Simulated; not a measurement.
**Defect calculation: V_Ir+Pt_Ir in fcc Ir**

Calculation: PBE, PAW (plane waves to 420 eV). Cell and caveats: 32-site cell; 6×6×6 shifted k-points; start: the Ir site; Ir 2.74 Å away; no spin–orbit coupling; finite-size errors of tenths of an eV; the relaxation kept the symmetry of the starting site; relaxed from one start, so a lower configuration may exist.

Neighbours after relaxation, in Å: of the emptied site: Pt 2.66, Ir 2.72, Ir 2.72, Ir 2.72, Ir 2.72, Ir 2.73, Ir 2.73, Ir 2.73 (the shell may go on); of the Pt atom: Ir 2.73, Ir 2.73, Ir 2.73, Ir 2.73, Ir 2.76, Ir 2.76, Ir 2.78, Ir 2.78 (the shell may go on).

Formation energies E_f are those of the neutral cell. Chemical conditions: host crystal and elements as references (Δμ(Ir) = 0.00 eV, Δμ(Pt) = 0.00 eV; Pt taken from its element, since no compound that bounds it was computed at this level; only phases computed here count, gases as isolated molecules at 0 K). Reference phases: Ir: fcc Ir, Pt: fcc Pt.

The name describes the start; the neighbours show where the atoms ended.

```csv
charge,moment (μB),point group,largest move off a lattice site (Å),"E_f, host crystal and elements as references (eV)"
0,not spin-polarised,C2v,0.07,1.69
```

Point groups are those of the whole cell at tolerances of 0.03 and 0.1 Å ("near" where only the looser one holds); none is given for unsettled states.

All states together cost around 70 core-minutes (rough).
